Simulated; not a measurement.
Data:

End structure of the (001) surface of TiAl3 in its 1x1 cell (cut with top plane 2 Al, bottom plane 2 Al):

```yaml
crystal:
  lattice:
    - [3.84619, 0.00000, 0.00000]
    - [0.00000, 3.84619, 0.00000]
    - [0.00000, 0.00000, 28.00000]
  atoms:
    - { symbol: Al, position: [0.50000, 0.00000, 0.34996] }
    - { symbol: Al, position: [0.00000, 0.50000, 0.34996] }
    - { symbol: Al, position: [0.00000, 0.00000, 0.42513] }
    - { symbol: Ti, position: [0.50000, 0.50000, 0.42282] }
    - { symbol: Al, position: [0.00000, 0.50000, 0.50000] }
    - { symbol: Al, position: [0.50000, 0.00000, 0.50000] }
    - { symbol: Al, position: [0.50000, 0.50000, 0.57487] }
    - { symbol: Ti, position: [0.00000, 0.00000, 0.57718] }
    - { symbol: Al, position: [0.50000, 0.00000, 0.65004] }
    - { symbol: Al, position: [0.00000, 0.50000, 0.65004] }
```

Model: 10-atom slab, Al8Ti2, 8.6 Å thick at the start (thin: gaps and levels are the slab's own), 8x8x1 mesh, Fermi-Dirac 0.1 eV, dipole correction, all atoms relaxed; held to the start's symmetry, so lower structures may exist; no spin, no spin-orbit, no U.

Problem. Estimate the work function of the top face that PBE returns for this input.

Solution. 4.26 eV
